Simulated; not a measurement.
A computed series for MgSe: response to strain

Start from MgSe in the rock salt structure (space group Fm-3m, No. 225; a = 5.3913 Å). Axes: x, y, z lie along the cube axes.

Strains are applied to the cell and any free atomic positions relax.

Level of theory: plane-wave PAW DFT at the LDA level (unnamed code 420 eV), no SOC.

Candidates:
(a) uniaxial strain ε_zz = −1.50 %
(b) uniaxial strain ε_zz = +2.50 %
(c) uniaxial strain ε_zz = +3.00 %

Base values:

```
Quantity    Value
--------  -------
Band gap  1.72 eV
```

Task: Order them by band gap, highest first.

Result: (a) uniaxial strain ε_zz = −1.50 % (1.67 eV), (b) uniaxial strain ε_zz = +2.50 % (1.56 eV), (c) uniaxial strain ε_zz = +3.00 % (1.54 eV)

No phonon test of stability was made.
